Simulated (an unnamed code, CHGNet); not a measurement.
For LiAlO₂ (R-3m, No. 166, 4 atoms in the cell; start mp-8001; the layered α phase, of the α-NaFeO₂ type), the machine-learned potential CHGNet 0.3.0 (trained on PBE and PBE+U data) gives:

| Quantity | Value |
|---|---|
| lattice constant a | 2.831 Å |
| lattice parameter c | 14.367 Å |

### Question
What does HSE06 in the unnamed code (PAW) give for the same quantities?

### Answer

- lattice constant a: 2.792 Å (decreases by 1.4 %)
- lattice parameter c: 14.166 Å (decreases by 1.4 %)

Changes are worked out from the printed values.

Unless a cell is named, each level is at its own relaxed cell (CHGNet 0.3.0 8.31, HSE06 7.97 Å³/atom).

Caveats: the relaxation could not lower the start's symmetry, so the cell can be a saddle point above a distorted one (CHGNet 0.3.0, HSE06). The unnamed code's density-functional and Hartree–Fock values are scalar-relativistic unless marked +SOC, with PAW data made under PBE.

A start named mp-… is a Materials Project structure.

The unnamed code is a program for electronic structure.
